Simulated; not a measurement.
A 54-atom cell of Ge on the Mo site in bcc Mo, charge 0, off equilibrium (a step of a relaxation). Calculation: PBE, PAW (plane waves to 420 eV). 4×4×4 shifted k-points, no spin polarisation. The relaxation began from host sites. No random moves were made, so the site's symmetry is held.

```
54
Lattice="9.482 0.000 0.000 0.000 9.482 0.000 0.000 0.000 9.482" Properties=species:S:1:pos:R:3 pbc="T T T"
Ge     0.000     0.000     0.000
Mo     1.628     1.628     1.628
Mo     0.000     0.000     3.136
Mo     1.584     1.584     4.741
Mo     0.000     0.000     6.347
Mo     1.628     1.628     7.854
Mo     0.000     3.136     0.000
Mo     1.584     4.741     1.584
Mo     0.000     3.175     3.175
Mo     1.576     4.741     4.741
Mo     0.000     3.175     6.308
Mo     1.584     4.741     7.898
Mo     0.000     6.347     0.000
Mo     1.628     7.854     1.628
Mo     0.000     6.308     3.175
Mo     1.584     7.898     4.741
Mo     0.000     6.308     6.308
Mo     1.628     7.854     7.854
Mo     3.136     0.000     0.000
Mo     4.741     1.584     1.584
Mo     3.175     0.000     3.175
Mo     4.741     1.576     4.741
Mo     3.175     0.000     6.308
Mo     4.741     1.584     7.898
Mo     3.175     3.175     0.000
Mo     4.741     4.741     1.576
Mo     3.170     3.170     3.170
Mo     4.741     4.741     4.741
Mo     3.170     3.170     6.312
Mo     4.741     4.741     7.907
Mo     3.175     6.308     0.000
Mo     4.741     7.898     1.584
Mo     3.170     6.312     3.170
Mo     4.741     7.907     4.741
Mo     3.170     6.312     6.312
Mo     4.741     7.898     7.898
Mo     6.347     0.000     0.000
Mo     7.854     1.628     1.628
Mo     6.308     0.000     3.175
Mo     7.898     1.584     4.741
Mo     6.308     0.000     6.308
Mo     7.854     1.628     7.854
Mo     6.308     3.175     0.000
Mo     7.898     4.741     1.584
Mo     6.312     3.170     3.170
Mo     7.907     4.741     4.741
Mo     6.312     3.170     6.312
Mo     7.898     4.741     7.898
Mo     6.308     6.308     0.000
Mo     7.854     7.854     1.628
Mo     6.312     6.312     3.170
Mo     7.898     7.898     4.741
Mo     6.312     6.312     6.312
Mo     7.854     7.854     7.854
```

### Question
Which atoms (counted from 1) feel the largest forces, and how much energy is released between this step and the end of the relaxation?

### Answer

| atom | Fx | Fy | Fz | size (eV/Å) |
|---|---|---|---|---|
| Mo2 | -0.55 | -0.55 | -0.55 | 0.94 |
| Mo6 | -0.55 | -0.55 | 0.55 | 0.94 |
| Mo14 | -0.55 | 0.55 | -0.55 | 0.94 |
| Mo18 | -0.55 | 0.55 | 0.55 | 0.94 |
| Mo50 | 0.55 | 0.55 | -0.55 | 0.94 |
| Mo54 | 0.55 | 0.55 | 0.55 | 0.94 |
| Mo42 | 0.55 | -0.55 | 0.55 | 0.94 |
| Mo38 | 0.55 | -0.55 | -0.55 | 0.94 |
From this step to the end, the energy falls by 0.26 eV. This step overshot and lies above the start: counted from the host sites, relaxation lowers the energy by only 0.05 eV.
